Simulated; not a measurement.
zinc blende HgSe, (111) cell, strained to MgTe (held in plane at the lattice of MgTe): strain +3.99 and +3.99 % in plane, -2.94 % along the normal after relaxing.

```yaml
crystal:
  lattice:
    - [4.60327, 0.00000, 0.00000]
    - [-2.30163, 3.98654, 0.00000]
    - [0.00000, 0.00000, 10.52437]
  atoms:
    - { symbol: Hg, position: [0.00000, 0.00000, 0.99600] }
    - { symbol: Se, position: [0.00000, 0.00000, 0.25400] }
    - { symbol: Hg, position: [0.33333, 0.66667, 0.32933] }
    - { symbol: Se, position: [0.33333, 0.66667, 0.58734] }
    - { symbol: Hg, position: [0.66667, 0.33333, 0.66266] }
    - { symbol: Se, position: [0.66667, 0.33333, 0.92067] }
```

Values marked by level come from PBE (plane waves to 420 eV, PAW); PBE with spin-orbit coupling (plane waves to 420 eV, PAW); HSE06 (plane waves to 420 eV, PAW); HSE06 with spin-orbit coupling (plane waves to 420 eV, PAW). Geometries and values that name no level are of the first. Values not marked SOC have no spin–orbit coupling. Its k-point mesh 9×9×3, Fermi–Dirac width 0.01 eV. HSE06 ran on meshes of its own (6×6×2); its gaps are taken over the mesh and over extra points off it, mostly where PBE has its edges. With so narrow a gap and edges away from Γ, they are upper limits: a full search of the zone could find smaller ones.

All levels ran on one geometry.

```tsv
level	mesh	gap (eV)
PBE	9×9×3	0.07
HSE06	6×6×2	[?]
PBE+SOC	9×9×3	under 0.05
HSE06+SOC	6×6×2	[?]
```

Problem. Fill in the missing entries.

Solution. 
- HSE06, gap (eV): 0.12
- HSE06+SOC, gap (eV): 0.09
